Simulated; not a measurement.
Take Lu in the hcp (Mg type) structure (space group P6_3/mmc, No. 194; a = 3.5062 Å, c = 5.4820 Å; relaxed with 0.1 eV smearing) as the base. Axes: x lies along a and z along c of the hexagonal cell.

Method: PBE (PAW, scalar-relativistic without spin-orbit coupling).

Modification: uniaxial strain ε_xx = +2.50 %, all other strain components held at zero; the atoms relax in the strained cell.

**Question.** What does the calculation give for the energy relative to the base after the change?

**Answer.** The energy grows by 4.8 meV/atom.

**Question.** Estimate the effect on the stress.

**Answer.** The stress (xx, yy, zz, yz, xz, xy; compression positive) comes out as (-2.1, -0.7, -0.5, 0.0, 0.0, 0.0) GPa.

Stability against distortions was not tested.
